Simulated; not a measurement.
Base system: GaN in the zinc blende structure (space group F-43m, No. 216; a = 4.498 Å).

The values are results of PBEsol (plane waves to 420 eV, PAW, scalar-relativistic without spin-orbit coupling), earlier PAW set, not measurements.

Carriers are added at fixed cell with a uniform background; the Fermi–Dirac width is that of 300 K.

One change was made to it. Results:

The gap between the host's bands rises by 0.46 eV, from 1.70 eV to 2.16 eV; the Fermi level relative to the doped band's edge (positive inside the band; to 0.05 eV) comes out as +0.75 eV; the gap character is still direct at Γ.

### Question
Which change produced these results?
(A) holes 7.0×10^20 cm⁻³
(B) electrons 5.0×10^20 cm⁻³
(C) holes 2.0×10^22 cm⁻³

### Answer
C, holes 2.0×10^22 cm⁻³. For comparison, the gap between the host's bands in the other runs: holes 7.0×10^20 cm⁻³ gives 1.72 eV; electrons 5.0×10^20 cm⁻³ gives 1.70 eV.

Charged cell with a jellium background: band edges are those of the host's band count, energies are not comparable with the neutral cell, and many-body gap narrowing is missing. Stability against distortions was not tested. This is not the structure that GaN has at room temperature and ambient pressure.

The program is a code for electronic structure.
